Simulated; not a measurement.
## TiC under a change: uniaxial strain ε_xx = +1.16 %

The parent structure is TiC in the rock salt structure (space group Fm-3m, No. 225; a = 4.333 Å; relaxed with 0.1 eV smearing). Axes: x, y, z lie along the cube axes.

The change: uniaxial strain ε_xx = +1.16 %, all other strain components held at zero, atoms relaxed at fixed cell.

Computed with PBE (PAW; 420 eV plane waves; spin-orbit coupling left out). Γ-centred 23×23×23 mesh, Fermi–Dirac width 0.1 eV.

```tsv
quantity	base	changed	shift
volume per atom	10.17 Å³	10.29 Å³	+0.12 Å³
space group	Fm-3m (No. 225)	I4/mmm (No. 139)	–
energy relative to the base (free energy F)	0 meV/atom	+2.1 meV/atom	+2.1 meV/atom
pressure (mean of the normal stresses, compression positive)	0.0 GPa	-2.8 GPa	-2.8 GPa
band gap	zero	zero	–
stress (xx, yy, zz, yz, xz, xy; compression positive)	–	(-5.5, -1.4, -1.4, 0.0, 0.0, 0.0) GPa	–
```

Final structure:

```yaml
crystal:
  lattice:
    - [0.00000, 2.16652, 2.16652]
    - [2.19165, 0.00000, 2.16652]
    - [2.19165, 2.16652, 0.00000]
  atoms:
    - { symbol: C, position: [0.00000, 0.00000, 0.00000] }
    - { symbol: Ti, position: [0.50000, 0.50000, 0.50000] }
```

Stability against distortions was not tested. The final runs are not spin-polarised.
